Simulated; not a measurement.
Band-edge transport in semiconductors and insulators: PbTe (Fm-3m) under several functionals (unnamed code without spin-orbit coupling). The PBE cell:

```cif
data_Pb4Te4
_chemical_formula_sum 'Te4 Pb4'
_space_group_name_H-M_alt 'Fm-3m'
_space_group_IT_number 225
_space_group_name_Hall '-F 4 2 3'
_cell_length_a 6.56961
_cell_length_b 6.56961
_cell_length_c 6.56961
_cell_angle_alpha 90.000
_cell_angle_beta 90.000
_cell_angle_gamma 90.000
loop_
_atom_site_label
_atom_site_type_symbol
_atom_site_symmetry_multiplicity
_atom_site_Wyckoff_symbol
_atom_site_fract_x
_atom_site_fract_y
_atom_site_fract_z
_atom_site_occupancy
Te1 Te 4 a 0.00000 0.00000 0.00000 1
Pb1 Pb 4 b 0.50000 0.50000 0.50000 1
```
(The calculation used a cell of 2 atoms; values per cell refer to that cell.)

```json
[
 {"Functional": "PBE", "cell relaxed with": "PBE", "volume (Å³/atom)": "35.44", "band gap": "0.83 eV", "electron conductivity mass": "0.169 mₑ", "hole conductivity mass": "0.174 mₑ", "Seebeck coefficient, n-type 1e19 cm⁻³": "-204 μV/K"},
 {"Functional": "PBEsol", "cell relaxed with": "PBEsol", "volume (Å³/atom)": "33.43", "band gap": "0.65 eV", "electron conductivity mass": "0.155 mₑ", "hole conductivity mass": "0.132 mₑ", "Seebeck coefficient, n-type 1e19 cm⁻³": "-195 μV/K"},
 {"Functional": "r2SCAN", "cell relaxed with": "PBEsol", "volume (Å³/atom)": "33.43", "band gap": "1.00 eV", "electron conductivity mass": "0.190 mₑ", "hole conductivity mass": "0.131 mₑ", "Seebeck coefficient, n-type 1e19 cm⁻³": "-223 μV/K"},
 {"Functional": "HSE06", "cell relaxed with": "PBEsol", "volume (Å³/atom)": "33.43", "band gap": "…", "electron conductivity mass": "…", "hole conductivity mass": "…", "Seebeck coefficient, n-type 1e19 cm⁻³": "…"}
]
```

Problem. Given the cheaper levels, estimate the HSE06 row.

Solution. 
- HSE06, band gap: 1.09 eV
- HSE06, electron conductivity mass: 0.172 mₑ
- HSE06, hole conductivity mass: 0.128 mₑ
- HSE06, Seebeck coefficient, n-type 1e19 cm⁻³: -207 μV/K

For the band gap, PBE gives 0.83 eV and HSE06 1.09 eV: PBE lies 24 % below.

The PBE and HSE06 rows stand on cells whose volumes differ by 6.0 %, so the difference holds the effect of the cell as well as that of the functional.

Masses are for dilute carriers at 300 K, harmonic means over directions unless an axis is named. Seebeck coefficients are for the stated density at 300 K, with one relaxation time for all states and whether or not that doping can be reached. Spin-orbit coupling is left out; without it the gap and masses of crystals with these elements can be far off.
